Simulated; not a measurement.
Subject: the energy of one form of Sr over another. The value is E(A) − E(B), in meV per atom.

A: Sr (diamond, Fd-3m), 2 atoms in the cell; this is a structure built by hand that this text hasn't matched to a measured one, k-point mesh 12×12×12 on the run's own vectors.
```
Sr
1.0
    0.00000     4.79801     4.79801
    4.79801     0.00000     4.79801
    4.79801     4.79801     0.00000
Sr
2
Direct
  0.50000   0.50000   0.50000
  0.75000   0.75000   0.75000
```

B: Sr (fcc, Fm-3m), 1 atom in the cell, k-point mesh 18×18×18 on the run's own vectors.
```yaml
crystal:
  lattice:
    - [0.00000, 3.01914, 3.01914]
    - [3.01914, 0.00000, 3.01914]
    - [3.01914, 3.01914, 0.00000]
  atoms:
    - { symbol: Sr, position: [0.00000, 0.00000, 0.00000] }
```

All numbers come from an electronic-structure code, plane waves with PAW, the program's default PAW set, cutoff 420 eV, 500 eV for r2SCAN. The structures are at rest with PBE; other levels are single points on them. Neutral cells; Fermi-Dirac smearing of at most 0.10 eV in the solids, energies taken to zero width. The lattices are those relaxed with PBE, so at other levels the solids can be strained, which adds to the spread. A dispersion term (D3(BJ), or D4 for r2SCAN) was computed beside these levels and is taken off wherever the name lacks it. No zero-point or thermal terms. No phonons were computed, so the higher form may be unstable once its symmetry is let go.

Estimate the value that r2SCAN returns for this input.

1039 meV/atom for A less B, so Sr (fcc, Fm-3m) (B) lies lower.

List the value at the remaining levels and say how far they part.


```
Functional  value (meV/atom)  less r2SCAN
----------  ----------------  -----------
PBE                      956          -83
```

The levels shown span 83 meV/atom, from PBE (956) to r2SCAN (1039).
